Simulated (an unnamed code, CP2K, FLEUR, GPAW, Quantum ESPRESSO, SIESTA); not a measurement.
a sheet of PtS₂ (3 atoms in the cell) computed with different codes at matched settings

Self-consistent single point.

```yaml
crystal:
  lattice:
    - [3.43474, 0.00000, 0.00000]
    - [-1.71737, 2.97457, 0.00000]
    - [0.00000, 0.00000, 16.79262]
  atoms:
    - { symbol: Pt, position: [0.98364, 0.99940, 0.49985] }
    - { symbol: S, position: [0.33761, 0.65825, 0.58182] }
    - { symbol: S, position: [0.67876, 0.34236, 0.41833] }
```

Shared settings, as the unnamed code writes them: kpoints.mp_grid.grid = 8 8 1; scf.occupations.method = gaussian; scf.occupations.width = 0.02 Ry. Potentials and cutoffs stand in the table.

```tsv
code	model	largest force (eV/Å)	gap on the mesh (eV)	cutoff
FLEUR	LDA (Perdew-Zunger), all-electron FLAPW (FLEUR, film geometry), scalar-relativistic valence	1.553	1.262	Kmax 4.1 1/bohr
unnamed code	LDA (PW92), default PAW files made with PBE	1.569	1.263	default
Quantum ESPRESSO	LDA (PZ), GBRV 1.5 ultrasoft (LDA) pseudopotentials	1.571	1.262	40 Ry
GPAW	LDA (Perdew-Wang 92), GPAW PAW datasets LDA (gpaw-data 1.0.1)	1.587	1.242	600 eV
SIESTA	LDA PW92, numerical atomic orbitals DZP, PseudoDojo LDA standard norm-conserving potentials (rewritten from UPF to PSML)	1.359	1.203	grid 300 Ry
CP2K	LDA (Pade form), GPW, DZVP-MOLOPT-SR-GTH basis, GTH-PADE potentials (GTH_POTENTIALS)	1.659	1.331	grid 500 Ry
```

Size of the force on each atom (eV/Å): Sizes of forces hide their directions.

| code | Pt1 | S2 | S3 |
|---|---|---|---|
| FLEUR | 1.297 | 1.553 | 1.501 |
| unnamed code | 1.284 | 1.569 | 1.517 |
| Quantum ESPRESSO | 1.286 | 1.571 | 1.519 |
| GPAW | 1.251 | 1.587 | 1.536 |
| SIESTA | 1.359 | 1.255 | 1.203 |
| CP2K | 1.196 | 1.659 | 1.614 |

Gaps are read on the mesh.

On the unnamed code's run: spin-orbit coupling is off.

The spread over the programs that give each value: largest force within 0.300 eV/Å; gap on the mesh within 0.128 eV.

SIESTA and CP2K use small atom-centred bases, whose incompleteness enters pressures, forces and empty levels differently from a plane-wave cutoff. FLEUR treats all electrons, but the usual bases taken here (sphere radii, linearisation, local orbitals, empty states) were not tested for convergence, so the values are no reference for the others. The same LDA comes in different parametrisations, which differ slightly. In the force vectors, SIESTA (by 0.389) and CP2K (by 0.130) lie more than 0.08 eV/Å from the median of the plane-wave programs.

The starting cell was generated: these elements placed on a structure prototype, without a prior relaxation; it need not be a known phase or ordering of this composition. Its atoms were displaced at random.

Keys are those of the unnamed code.
